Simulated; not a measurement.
```
CELL_PARAMETERS angstrom
      3.60214     0.00000     0.00000
      0.00000     3.60214     0.00000
      1.80107    -1.80107     2.51270
ATOMIC_POSITIONS crystal
  Hf 0.00000 0.00000 0.00000
  O  0.75000 0.75000 0.50000
  O  0.25000 0.25000 0.50000
```

No spin polarisation.

Method: PBEsol (PAW; 420 eV plane waves; spin-orbit coupling left out). k-mesh 11×11×11 (Γ-centred); smearing 0.05 eV (Fermi–Dirac).

Task: Predict the band gap and electron mass.

Result: 
```json
{
  "band_gap": "3.55 eV",
  "electron_mass": "1.2 mₑ along k, 0.70 mₑ across (at X)"
}
```

With Hf present, leaving out spin-orbit coupling can change the band edges. The cells carry an imposed strain or load. Masses are band curvatures over ±0.01 Å⁻¹ around the edge. Along k means along the line from Γ to the band edge. No phonon test of stability was made. The cell was made from HfO2 in the fluorite structure (space group Fm-3m, No. 225) by this change: biaxial strain +1.00 %, plane normal [001], relaxed out of plane. This is not the structure that HfO2 has at room temperature and ambient pressure.
